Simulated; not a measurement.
Results of PBE (plane waves, PAW) for rutile MgH2.

Run with plane-wave cutoff 500 eV, 10×4×1 k mesh (along the axes of the cell as run), gaussian smearing 0.02 eV, scalar-relativistic PAW data made under PBE.

Question: What does this level give for the surface energy of the (110) face and ionisation potential of the slab?

Answer: 
- surface energy of the (110) face = 0.47 J/m²
- ionisation potential of the slab = 6.04 eV

The slab of 24 atoms is relaxed and unreconstructed.

Cost on a shared machine: about 7 core-minutes (a rough figure).
